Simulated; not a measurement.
# WS2: S → Ru

The parent structure is WS2 in the 2H-MoS2 type structure (space group P6_3/mmc, No. 194; a = 3.115 Å, c = 11.773 Å; layered, stacked along the Cartesian z axis).

Modification: every S is replaced by Ru; the structure is relaxed again.

Method: DFT with PBEsol-D3(BJ), PAW potentials and a 420 eV plane-wave cutoff, no spin-orbit coupling. k-mesh 20×20×4 (Γ-centred); smearing 0.05 eV (Fermi–Dirac), for the changed cell.

The density rises by 7.12 g/cm³, from 8.33 g/cm³ to 15.45 g/cm³ and the c/a ratio rises by 0.999 to 4.779. The space group is still P6_3/mmc (No. 194) and the shortest interatomic distance rises by 0.242 Å to 2.631 Å. The band gap changes from 0.65 eV to zero.

Final structure:

```
CELL_PARAMETERS angstrom
      2.71661     0.00000     0.00000
     -1.35830     2.35265     0.00000
      0.00000     0.00000    12.98267
ATOMIC_POSITIONS crystal
  W  0.33333 0.66667 0.25000
  W  0.66667 0.33333 0.75000
  Ru 0.33333 0.66667 0.58136
  Ru 0.66667 0.33333 0.08136
  Ru 0.66667 0.33333 0.41864
  Ru 0.33333 0.66667 0.91864
```

Cost of the whole job for the changed cell (relaxation, final SCF and bands): about 7 core-minutes (a rough figure).

Spin-orbit coupling, missing from the scalar runs, can matter with W. No phonon test of stability was made. As relaxed here, Ru2W is a hypothetical phase, not in the database extracts checked. All final runs are without spin polarisation. Ru2W changed shape or symmetry markedly on relaxing and may have left the parent's structure type.
